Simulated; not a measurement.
CeO2, thickness series

Start from CeO2 in the fluorite structure (space group Fm-3m, No. 225; a = 5.464 Å). Axes: x, y, z lie along the cube axes.

Free-standing slabs (3 atom(s) a layer) normal to [111] with 15 Å of vacuum; in-plane cell held at bulk.

Computed with PBE, PAW, 420 eV (no spin-orbit coupling).

Notes on the quantities. excess energy per area of both faces: slab less bulk energy over the cell's area: twice a surface energy.

```json
[
 {"change": "base", "band gap": "1.89 eV", "smallest direct gap": "1.97 eV", "excess energy per area of both faces": "–", "change of the spacing d23 from its bulk value of 0.789 Å": "–", "shortest interatomic distance": "2.366 Å"},
 {"change": "1 layer", "band gap": "1.78 eV", "smallest direct gap": "1.85 eV", "excess energy per area of both faces": "–", "change of the spacing d23 from its bulk value of 0.789 Å": "–", "shortest interatomic distance": "2.367 Å"},
 {"change": "2 layers", "band gap": "1.80 eV", "smallest direct gap": "1.86 eV", "excess energy per area of both faces": "1.34 J/m²", "change of the spacing d23 from its bulk value of 0.789 Å": "+2.4 %", "shortest interatomic distance": "2.298 Å"},
 {"change": "3 layers", "band gap": "1.84 eV", "smallest direct gap": "1.90 eV", "excess energy per area of both faces": "1.35 J/m²", "change of the spacing d23 from its bulk value of 0.789 Å": "+0.5 %", "shortest interatomic distance": "2.329 Å"},
 {"change": "4 layers", "band gap": "1.84 eV", "smallest direct gap": "1.90 eV", "excess energy per area of both faces": "1.35 J/m²", "change of the spacing d23 from its bulk value of 0.789 Å": "+0.6 %", "shortest interatomic distance": "2.327 Å"},
 {"change": "5 layers", "band gap": "1.85 eV", "smallest direct gap": "1.90 eV", "excess energy per area of both faces": "1.35 J/m²", "change of the spacing d23 from its bulk value of 0.789 Å": "+0.6 %", "shortest interatomic distance": "2.327 Å"},
 {"change": "6 layers", "band gap": "1.85 eV", "smallest direct gap": "1.90 eV", "excess energy per area of both faces": "1.35 J/m²", "change of the spacing d23 from its bulk value of 0.789 Å": "+0.6 %", "shortest interatomic distance": "2.327 Å"}
]
```

The excess energy carries the mismatch between the slab's and the bulk's meshes. Stability against distortions was not tested. Seeded moments were not kept for the base. The final runs are not spin-polarised.
